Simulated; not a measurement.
# Ladder of methods for the band gap of ZrSiO₄ (I4₁/amd, No. 141)

Reference value: 6 eV (measured, temperature not stated, not corrected to a static lattice, experimental value as cited; as tabulated in Pruneda and Artacho (2005), arXiv:cond-mat/0410737).

```
level (code)                                 value (eV)  difference (eV)
-------------------------------------------  ----------  ---------------
dielectric-dependent PBEsol hybrid        7.12            +1.12
HSE06                                     6.53            +0.53
PBE0                                      7.31            +1.31
```

HSE06 gives the smallest gap of the three and PBE0 the largest. The reference is a rough value, given only to the whole eV and without the kind of measurement, so the differences from it don't settle which level comes nearest to the true gap.

Computed values are for a static lattice; measured ones hold zero-point and thermal shifts unless a correction is named. Levels without +SOC have no spin–orbit coupling; where heavier elements are present it shifts gaps, mostly down, and can invert bands.  Values are at the PBEsol cell. The program's density-functional and Hartree–Fock values are scalar-relativistic unless marked +SOC, with PAW data made under PBE.

Differences are worked out from the printed values.

The program is a quantum-chemistry and plane-wave code.
